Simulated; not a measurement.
SnTe under a change: pressure −2 GPa

Consider SnTe in the rock salt structure (space group Fm-3m, No. 225; a = 6.3697 Å).

Modification: a negative pressure, −2 GPa.

Method: r2SCAN (plane waves to 500 eV, PAW, scalar-relativistic without spin-orbit coupling). Settings: 13×13×13 k-points, 0.05 eV Fermi–Dirac smearing.

* **Volume per atom**: 33.99 Å³ (base 32.30 Å³)
* **Density**: 6.02 g/cm³ (base 6.33 g/cm³)
* **Shortest interatomic distance**: 3.239 Å (base 3.185 Å)
* **Band gap**: 0.28 eV (base 0.13 eV)
* **Gap character**: direct at L (base direct at L)
* **Mean gap deformation potential ΔEg/Δln V**: +2.9 eV
* **Width of the top valence band**: 3.59 eV (base 3.96 eV)
* **Electron mass**: 0.12 mₑ along k, 0.13 mₑ across (at L) (base 0.065 mₑ along k, 0.14 mₑ across (at L))
* **Hole mass**: 0.13 mₑ along k, 0.031 mₑ across (at L)
* **Valley order (the lowest conduction-band minima on the path, energy above the VBM, named in the base's zone)**: L along ⟨111⟩ 0.28 eV; a point along ⟨110⟩, about 0.6 Å⁻¹ from Γ 0.74 eV; a point along ⟨100⟩, about 0.3 Å⁻¹ from Γ 1.04 eV (base L along ⟨111⟩ 0.13 eV; a point along ⟨110⟩, about 0.6 Å⁻¹ from Γ 0.63 eV; a point along ⟨100⟩, about 0.3 Å⁻¹ from Γ 1.00 eV)

Final structure:

```yaml
crystal:
  lattice:
    - [0.00000, 3.23925, 3.23925]
    - [3.23925, 0.00000, 3.23925]
    - [3.23925, 3.23925, 0.00000]
  atoms:
    - { symbol: Te, position: [0.00000, 0.00000, 0.00000] }
    - { symbol: Sn, position: [0.50000, 0.50000, 0.50000] }
```

Spin-orbit coupling, left out here, matters for SnTe: the real rock salt crystal has inverted band edges at L, and its gap narrows on expansion. The widening found here belongs to the normal band order without that coupling. Load acts through the strain it causes; cell and atoms are relaxed under it. Masses are band curvatures over ±0.01 Å⁻¹ around the edge. Along k means along the line from Γ to the band edge. Stability against distortions was not tested. SnTe is a narrow-gap semiconductor in reality too.

The program is a quantum-chemistry and plane-wave code.
